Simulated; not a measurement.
Start from PtS2 in the CdI2 type structure (space group P-3m1, No. 164; a = 3.560 Å, c = 4.382 Å; relaxed with 0.1 eV smearing). At this level the layers collapse onto each other: c is much shorter than in real PtS2, a van der Waals layered crystal that is far softer along c.

Calculations: PBEsol-D3(BJ), scalar-relativistic without spin-orbit coupling, earlier PAW set.

Base values:

The pressure is 0.0 GPa.

Now apply this change: every lattice vector is stretched by 0.71 %, atoms relaxed at fixed cell.

Question: Estimate the effect on the pressure.

Answer: The pressure (mean of the normal stresses, compression positive) goes from zero to -2.2 GPa.

Question: What does the calculation give for the energy relative to the base after the change?

Answer: The energy goes up by 2.4 meV/atom.

Question: How does this affect the largest internal atomic displacement?

Answer: The largest internal atomic displacement comes out as 0.018 Å.

The cells carry an imposed strain or load. No phonon test of stability was made. The final runs are not spin-polarised.
